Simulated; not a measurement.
**CdTe, thickness series**

The reference is CdTe in the zinc blende structure (space group F-43m, No. 216; a = 6.618 Å). Axes: x, y, z lie along the cube axes.

Free-standing slabs (2 atom(s) a layer) normal to [110] with 15 Å of vacuum; in-plane cell held at bulk.

Levels (PAW): PBE (420 eV, no spin-orbit coupling); r2SCAN (500 eV, no spin-orbit coupling).

The base cell above is that of PBE; each level relaxes its own structures.

```json
[
 {"case": "1 layer", "shift of the gap caused by the change, PBE": "+0.85 eV", "shift of the gap caused by the change, r2SCAN": "+0.62 eV"},
 {"case": "2 layers", "shift of the gap caused by the change, PBE": "+1.36 eV", "shift of the gap caused by the change, r2SCAN": "+1.21 eV"},
 {"case": "3 layers", "shift of the gap caused by the change, PBE": "+0.89 eV", "shift of the gap caused by the change, r2SCAN": "+0.75 eV"},
 {"case": "4 layers", "shift of the gap caused by the change, PBE": "+0.80 eV", "shift of the gap caused by the change, r2SCAN": "+0.69 eV"},
 {"case": "5 layers", "shift of the gap caused by the change, PBE": "+0.66 eV", "shift of the gap caused by the change, r2SCAN": "+0.56 eV"},
 {"case": "6 layers", "shift of the gap caused by the change, PBE": "+0.57 eV", "shift of the gap caused by the change, r2SCAN": "+0.49 eV"},
 {"case": "7 layers", "shift of the gap caused by the change, PBE": "+0.50 eV", "shift of the gap caused by the change, r2SCAN": "+0.42 eV"}
]
```

PBE lies above r2SCAN in every row, by 0.08 eV to 0.23 eV. They disagree on the order of 4 layers and 1 layer.

Spin-orbit coupling, missing from the scalar runs, can matter with Te. Gaps are Kohn–Sham eigenvalue differences; semilocal functionals usually give less than the measured gap. Stability against distortions was not tested.
